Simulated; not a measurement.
Step 7 of a relaxation of a melt-quenched model of amorphous carbon (C120). It is a model cell: composition and starting density were chosen by hand, and all elements were melted together.

```yaml
crystal:
  lattice:
    - [10.72981, 0.10135, 0.12155]
    - [0.10135, 10.73135, -0.09728]
    - [0.12155, -0.09728, 10.32930]
  atoms:
    - { symbol: C, position: [0.44723, 0.27059, 0.74626] }
    - { symbol: C, position: [0.91906, 0.06679, 0.04815] }
    - { symbol: C, position: [0.25271, 0.04149, 0.83184] }
    - { symbol: C, position: [0.15294, 0.31858, 0.05223] }
    - { symbol: C, position: [0.87238, 0.62162, 0.39618] }
    - { symbol: C, position: [0.32210, 0.58144, 0.30178] }
    - { symbol: C, position: [0.80800, 0.39376, 0.01104] }
    - { symbol: C, position: [0.69764, 0.39820, 0.30969] }
    - { symbol: C, position: [0.95088, 0.20969, 0.66148] }
    - { symbol: C, position: [0.37442, 0.01057, 0.38900] }
    - { symbol: C, position: [0.91901, 0.62065, 0.04569] }
    - { symbol: C, position: [0.01739, 0.13813, 0.75371] }
    - { symbol: C, position: [0.82425, 0.40172, 0.52058] }
    - { symbol: C, position: [0.10546, 0.33170, 0.73522] }
    - { symbol: C, position: [0.09581, 0.57626, 0.31402] }
    - { symbol: C, position: [0.03373, 0.00704, 0.76252] }
    - { symbol: C, position: [0.44679, 0.14299, 0.12726] }
    - { symbol: C, position: [0.18626, 0.76458, 0.23485] }
    - { symbol: C, position: [0.24497, 0.02783, 0.40766] }
    - { symbol: C, position: [0.20693, 0.43184, 0.01499] }
    - { symbol: C, position: [0.22658, 0.36192, 0.69297] }
    - { symbol: C, position: [0.95968, 0.15983, 0.52671] }
    - { symbol: C, position: [0.53013, 0.28059, 0.63023] }
    - { symbol: C, position: [0.71358, 0.40779, 0.58858] }
    - { symbol: C, position: [0.33785, 0.44569, 0.99706] }
    - { symbol: C, position: [0.17847, 0.58623, 0.85891] }
    - { symbol: C, position: [0.04316, 0.06125, 0.35260] }
    - { symbol: C, position: [0.07231, 0.14718, 0.45598] }
    - { symbol: C, position: [0.59851, 0.47566, 0.97577] }
    - { symbol: C, position: [0.17238, 0.82735, 0.80931] }
    - { symbol: C, position: [0.54528, 0.35111, 0.98034] }
    - { symbol: C, position: [0.72022, 0.19214, 0.26921] }
    - { symbol: C, position: [0.80256, 0.83045, 0.15976] }
    - { symbol: C, position: [0.42686, 0.12615, 0.42800] }
    - { symbol: C, position: [0.98404, 0.94802, 0.08301] }
    - { symbol: C, position: [0.76350, 0.02817, 0.46893] }
    - { symbol: C, position: [0.99293, 0.56626, 0.40183] }
    - { symbol: C, position: [0.78440, 0.61838, 0.00806] }
    - { symbol: C, position: [0.60116, 0.36601, 0.54039] }
    - { symbol: C, position: [0.60052, 0.22789, 0.92869] }
    - { symbol: C, position: [0.30364, 0.71518, 0.28128] }
    - { symbol: C, position: [0.21294, 0.52739, 0.35556] }
    - { symbol: C, position: [0.50551, 0.18713, 0.84177] }
    - { symbol: C, position: [0.41559, 0.34047, 0.02007] }
    - { symbol: C, position: [0.79541, 0.07010, 0.99378] }
    - { symbol: C, position: [0.47342, 0.05813, 0.82752] }
    - { symbol: C, position: [0.74765, 0.29207, 0.07324] }
    - { symbol: C, position: [0.21298, 0.45345, 0.59145] }
    - { symbol: C, position: [0.39330, 0.85007, 0.86220] }
    - { symbol: C, position: [0.01750, 0.52658, 0.53473] }
    - { symbol: C, position: [0.73803, 0.91052, 0.81764] }
    - { symbol: C, position: [0.51818, 0.58171, 0.95704] }
    - { symbol: C, position: [0.99214, 0.51552, 0.99643] }
    - { symbol: C, position: [0.13093, 0.10838, 0.09677] }
    - { symbol: C, position: [0.32644, 0.21910, 0.45706] }
    - { symbol: C, position: [0.80538, 0.34480, 0.39352] }
    - { symbol: C, position: [0.62679, 0.80069, 0.30098] }
    - { symbol: C, position: [0.80873, 0.21724, 0.36672] }
    - { symbol: C, position: [0.14905, 0.97875, 0.33258] }
    - { symbol: C, position: [0.57620, 0.70153, 0.94324] }
    - { symbol: C, position: [0.57899, 0.36640, 0.40288] }
    - { symbol: C, position: [0.75920, 0.93991, 0.95298] }
    - { symbol: C, position: [0.85694, 0.11593, 0.44191] }
    - { symbol: C, position: [0.31578, 0.27294, 0.74758] }
    - { symbol: C, position: [0.69859, 0.71990, 0.99355] }
    - { symbol: C, position: [0.01058, 0.16147, 0.05872] }
    - { symbol: C, position: [0.80665, 0.95450, 0.70921] }
    - { symbol: C, position: [0.55171, 0.12260, 0.46066] }
    - { symbol: C, position: [0.93963, 0.39483, 0.00840] }
    - { symbol: C, position: [0.11700, 0.62193, 0.73772] }
    - { symbol: C, position: [0.70936, 0.30595, 0.19978] }
    - { symbol: C, position: [0.98510, 0.70831, 0.13097] }
    - { symbol: C, position: [0.38605, 0.56138, 0.94589] }
    - { symbol: C, position: [0.12381, 0.51969, 0.96035] }
    - { symbol: C, position: [0.08139, 0.75126, 0.74989] }
    - { symbol: C, position: [0.52815, 0.71490, 0.28947] }
    - { symbol: C, position: [0.55155, 0.58689, 0.27975] }
    - { symbol: C, position: [0.52378, 0.80740, 0.87519] }
    - { symbol: C, position: [0.93341, 0.83591, 0.12537] }
    - { symbol: C, position: [0.29704, 0.63930, 0.88156] }
    - { symbol: C, position: [0.56503, 0.99569, 0.75480] }
    - { symbol: C, position: [0.73605, 0.84724, 0.03917] }
    - { symbol: C, position: [0.60662, 0.88223, 0.80754] }
    - { symbol: C, position: [0.02336, 0.29303, 0.03673] }
    - { symbol: C, position: [0.64451, 0.09365, 0.26130] }
    - { symbol: C, position: [0.35851, 0.22406, 0.07622] }
    - { symbol: C, position: [0.44098, 0.51792, 0.30717] }
    - { symbol: C, position: [0.45348, 0.40038, 0.37036] }
    - { symbol: C, position: [0.09073, 0.67701, 0.21294] }
    - { symbol: C, position: [0.23799, 0.17314, 0.80811] }
    - { symbol: C, position: [0.62303, 0.05183, 0.65104] }
    - { symbol: C, position: [0.16361, 0.90061, 0.21873] }
    - { symbol: C, position: [0.68108, 0.54092, 0.29063] }
    - { symbol: C, position: [0.44435, 0.90560, 0.35030] }
    - { symbol: C, position: [0.74630, 0.75871, 0.25842] }
    - { symbol: C, position: [0.71588, 0.17958, 0.98923] }
    - { symbol: C, position: [0.15239, 0.95920, 0.80560] }
    - { symbol: C, position: [0.22503, 0.20916, 0.08421] }
    - { symbol: C, position: [0.41271, 0.78136, 0.30569] }
    - { symbol: C, position: [0.85739, 0.69274, 0.51151] }
    - { symbol: C, position: [0.37059, 0.98389, 0.85301] }
    - { symbol: C, position: [0.12136, 0.55187, 0.62365] }
    - { symbol: C, position: [0.54032, 0.10460, 0.18341] }
    - { symbol: C, position: [0.98894, 0.33953, 0.66842] }
    - { symbol: C, position: [0.21124, 0.14702, 0.46515] }
    - { symbol: C, position: [0.24460, 0.43922, 0.46061] }
    - { symbol: C, position: [0.89289, 0.73652, 0.61617] }
    - { symbol: C, position: [0.77356, 0.63020, 0.30206] }
    - { symbol: C, position: [0.57661, 0.16237, 0.58895] }
    - { symbol: C, position: [0.29216, 0.77126, 0.85022] }
    - { symbol: C, position: [0.94119, 0.92755, 0.72151] }
    - { symbol: C, position: [0.97155, 0.80164, 0.69820] }
    - { symbol: C, position: [0.64003, 0.02849, 0.39079] }
    - { symbol: C, position: [0.94550, 0.42770, 0.57910] }
    - { symbol: C, position: [0.57779, 0.91004, 0.35542] }
    - { symbol: C, position: [0.11120, 0.97528, 0.11692] }
    - { symbol: C, position: [0.34468, 0.34720, 0.43177] }
    - { symbol: C, position: [0.73834, 0.99859, 0.60218] }
    - { symbol: C, position: [0.73239, 0.49730, 0.98628] }
    - { symbol: C, position: [0.11514, 0.21310, 0.79413] }
```

Level of theory: PBE-D3(BJ), scalar-relativistic without spin-orbit coupling (plane waves to 420 eV, PAW). Sampling: one k-point at (1/4, 1/4, 1/4); Fermi-Dirac width 0.05 eV; no spin polarisation.

List the forces that the calculation returns.


| atom | Fx | Fy | Fz |
|---|---|---|---|
| C1 | -0.04 | -0.33 | 0.08 |
| C2 | -0.16 | -0.23 | 0.04 |
| C3 | 0.13 | -0.10 | -0.04 |
| C4 | 0.07 | 0.02 | 0.10 |
| C5 | 0.02 | 0.08 | 0.06 |
| C6 | 0.01 | -0.01 | -0.12 |
| C7 | 0.12 | -0.21 | -0.06 |
| C8 | -0.32 | 1.73 | 1.77 |
| C9 | -0.06 | 0.04 | -0.02 |
| C10 | -0.04 | -0.13 | -0.05 |
| C11 | 0.01 | 0.12 | -0.02 |
| C12 | 0.13 | -0.10 | 0.17 |
| C13 | 0.21 | -0.08 | -0.08 |
| C14 | 0.19 | -0.07 | 0.09 |
| C15 | -0.02 | 0.00 | -0.04 |
| C16 | 0.03 | 0.03 | 0.02 |
| C17 | 0.28 | -0.14 | 0.29 |
| C18 | -0.01 | 0.02 | -0.05 |
| C19 | -0.01 | 0.08 | -0.05 |
| C20 | -0.01 | -0.12 | -0.02 |
| C21 | -0.13 | 0.19 | 0.00 |
| C22 | -0.06 | 0.02 | 0.02 |
| C23 | 0.39 | 0.12 | 0.02 |
| C24 | -0.60 | -0.20 | 0.10 |
| C25 | 0.10 | 0.14 | 0.01 |
| C26 | 0.08 | 0.17 | 0.03 |
| C27 | 0.10 | -0.07 | 0.17 |
| C28 | 0.05 | 0.15 | 0.02 |
| C29 | 0.03 | 0.03 | 0.02 |
| C30 | 0.08 | -0.06 | -0.01 |
| C31 | 0.06 | -0.02 | 0.04 |
| C32 | 0.18 | 0.19 | -0.38 |
| C33 | 0.05 | 0.03 | 0.19 |
| C34 | -0.09 | 0.01 | 0.11 |
| C35 | 0.19 | 0.36 | -0.04 |
| C36 | -0.13 | -0.07 | 0.10 |
| C37 | 0.17 | -0.06 | 0.13 |
| C38 | -0.09 | 0.03 | -0.14 |
| C39 | 0.07 | 0.06 | -0.18 |
| C40 | 0.18 | 0.00 | 0.05 |
| C41 | -0.02 | -0.07 | -0.06 |
| C42 | 0.02 | -0.08 | -0.06 |
| C43 | 0.20 | 0.16 | 0.30 |
| C44 | -0.07 | 0.13 | 0.00 |
| C45 | 0.19 | -0.14 | 0.05 |
| C46 | -0.13 | 0.19 | 0.06 |
| C47 | -0.21 | -0.35 | 0.35 |
| C48 | 0.04 | -0.02 | 0.11 |
| C49 | -0.01 | -0.01 | 0.05 |
| C50 | 0.06 | -0.04 | -0.02 |
| C51 | -0.10 | 0.04 | 0.15 |
| C52 | -0.01 | 0.05 | -0.02 |
| C53 | 0.05 | -0.20 | 0.00 |
| C54 | -0.16 | 0.22 | -0.04 |
| C55 | 0.12 | -0.04 | -0.02 |
| C56 | 0.13 | 0.02 | 0.13 |
| C57 | -0.10 | -0.06 | -0.01 |
| C58 | 0.03 | -0.20 | -0.20 |
| C59 | -0.22 | 0.07 | 0.08 |
| C60 | 0.09 | 0.05 | 0.11 |
| C61 | -0.23 | 0.15 | 0.15 |
| C62 | -0.17 | 0.27 | -0.20 |
| C63 | 0.29 | -0.05 | -0.15 |
| C64 | -0.02 | -0.06 | 0.00 |
| C65 | 0.00 | -0.04 | -0.17 |
| C66 | 0.19 | 0.03 | 0.17 |
| C67 | 0.04 | 0.17 | 0.02 |
| C68 | 0.01 | -0.05 | -0.14 |
| C69 | -0.11 | -0.03 | 0.13 |
| C70 | 0.00 | 0.08 | 0.12 |
| C71 | 0.07 | -0.92 | -1.44 |
| C72 | 0.15 | -0.20 | -0.23 |
| C73 | -0.11 | -0.04 | 0.10 |
| C74 | -0.07 | -0.01 | -0.05 |
| C75 | -0.09 | 0.02 | -0.05 |
| C76 | 0.13 | -0.08 | 0.02 |
| C77 | -0.01 | -0.10 | 0.03 |
| C78 | -0.04 | 0.05 | 0.02 |
| C79 | -0.44 | -0.23 | 0.23 |
| C80 | 0.03 | -0.07 | 0.03 |
| C81 | 0.06 | -0.01 | -0.25 |
| C82 | 0.28 | 0.12 | 0.04 |
| C83 | -0.04 | -0.03 | 0.12 |
| C84 | 0.01 | 0.10 | -0.11 |
| C85 | -0.14 | -0.13 | -0.16 |
| C86 | 0.06 | 0.11 | -0.07 |
| C87 | -0.08 | 0.03 | -0.07 |
| C88 | 0.06 | 0.03 | -0.11 |
| C89 | 0.01 | 0.02 | -0.11 |
| C90 | 0.12 | -0.01 | -0.05 |
| C91 | -0.11 | 0.01 | 0.07 |
| C92 | 0.15 | -0.17 | -0.10 |
| C93 | -0.16 | -0.33 | -0.20 |
| C94 | 0.00 | -0.01 | 0.16 |
| C95 | -0.04 | 0.13 | 0.13 |
| C96 | 0.02 | 0.23 | -0.02 |
| C97 | -0.12 | 0.07 | -0.02 |
| C98 | -0.02 | -0.10 | 0.03 |
| C99 | 0.00 | -0.06 | -0.06 |
| C100 | 0.03 | 0.28 | 0.44 |
| C101 | -0.10 | -0.01 | -0.02 |
| C102 | 0.03 | -0.18 | -0.10 |
| C103 | -0.24 | 0.03 | -0.01 |
| C104 | 0.08 | -0.17 | -0.01 |
| C105 | -0.06 | -0.07 | -0.03 |
| C106 | 0.02 | 0.01 | -0.08 |
| C107 | -0.15 | -0.25 | -0.62 |
| C108 | 0.14 | 0.07 | -0.07 |
| C109 | 0.00 | 0.00 | 0.02 |
| C110 | -0.04 | 0.01 | -0.03 |
| C111 | 0.06 | 0.01 | -0.13 |
| C112 | -0.09 | -0.01 | -0.01 |
| C113 | 0.22 | -0.07 | -0.06 |
| C114 | -0.11 | -0.02 | -0.15 |
| C115 | -0.05 | 0.14 | -0.01 |
| C116 | -0.01 | -0.06 | -0.08 |
| C117 | -0.08 | -0.05 | -0.07 |
| C118 | 0.09 | -0.07 | -0.09 |
| C119 | -0.14 | -0.02 | 0.02 |
| C120 | -0.28 | 0.18 | 0.00 |
(forces in eV/Å)
